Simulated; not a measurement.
The reference is BeTe in the zinc blende structure (space group F-43m, No. 216; a = 5.664 Å). Axes: x, y, z lie along the cube axes.

All numbers come from DFT with PBE, PAW potentials and a 420 eV plane-wave cutoff, without spin-orbit coupling.

Strains are applied to the cell and any free atomic positions relax.

One change was made to it. Results:

The pressure (mean of the normal stresses, compression positive) increases by 0.58 GPa (0.01 GPa → 0.59 GPa); the energy increases by 0.7 meV/atom; the electron mass stays 1.9 mₑ along k, 0.26 mₑ across (at X).

Problem. Which change produced these results?
A. uniaxial strain ε_zz = −1.00 %
B. uniaxial strain ε_zz = +1.00 %
C. uniaxial strain ε_zz = −2.50 %

Solution. A, uniaxial strain ε_zz = −1.00 %. For comparison, the pressure in the other runs: uniaxial strain ε_zz = −2.50 % gives 1.51 GPa; uniaxial strain ε_zz = +1.00 % gives -0.54 GPa.

Spin-orbit coupling, missing from the scalar runs, can matter with Te. The levels and masses belong to the bands next to the band gap. Masses are band curvatures over ±0.01 Å⁻¹ around the edge. Along k means along the line from Γ to the band edge. Whether these cells are dynamically stable was not tested.
